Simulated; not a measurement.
Cost and result by functional for the surface energy of the (0001) surface of alpha quartz in its 1x1 cell (cut with top plane O, bottom plane O), outermost plane spacing 0.71 Å in the ideal cut, in the program (plane waves, PAW). Single points on the PBE structure, on one kind of machine; costs are rough ratios of the slab run's core time (references not counted) to the cheapest single point. r2SCAN's cost holds its higher cutoff (500 against 420 eV). Differences are taken against HSE06 for comparison alone: no measured value is at hand, so the table doesn't rank accuracy. HSE06 ran on a coarser k-mesh, which lowers its cost and may add slightly to its shift.

Set-up: 21 atoms, O14Si7, 12.4 Å thick at the start; mesh 6x6x1; 0.025 eV smearing; dipole correction on; all atoms relaxed; symmetry of the start imposed, so this is the cleaved surface with under-coordinated atoms, not the reconstructed one, which is much lower in energy; no spin, no spin-orbit, no U. These notes are the PBE run's.

```
functional                     relative cost  surface energy (J/m²)  less HSE06 (J/m²)
-----------------------------  -------------  ---------------------  -----------------
RPBE                                       1                   2.06              -0.40
LDA                                        1                   2.51               0.05
PBEsol                                     1                   2.32              -0.14
r2SCAN                                     2                   2.48               0.02
HSE06                                     30                   2.46               0.00
PBE (the relaxed run's value)              –                   2.20              -0.26
```

The values span 0.45 J/m², while the single points' costs differ by a factor of roughly 30. Differences are of unrounded values.

The program is an electronic-structure code.
